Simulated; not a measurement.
A calculation on ZnS (P3m1, No. 156, 40 atoms in the cell; start mp-556732; a measured phase of this formula has another space group) returned lattice constant a 3.810 Å, lattice parameter c 62.273 Å, cohesive energy 3.19 eV/atom.

**Question.** Which level of theory produced these numbers?
(A) PBE
(B) r²SCAN
(C) LDA
(D) PBEsol

**Answer.** B, r²SCAN

The others give: PBE 3.848 Å, 62.895 Å, 2.91 eV/atom; LDA 3.744 Å, 61.209 Å, 3.72 eV/atom; PBEsol 3.786 Å, 61.892 Å, 3.30 eV/atom.

Unless a cell is named, each level is at its own relaxed cell.

Caveats: the relaxation could not lower the start's symmetry, so the cell can be a saddle point above a distorted one (PBE, LDA, PBEsol, r²SCAN). The program's density-functional and Hartree–Fock values are scalar-relativistic unless marked +SOC, with PAW data made under PBE.

A start named mp-… is a Materials Project structure, which need not be a measured phase.
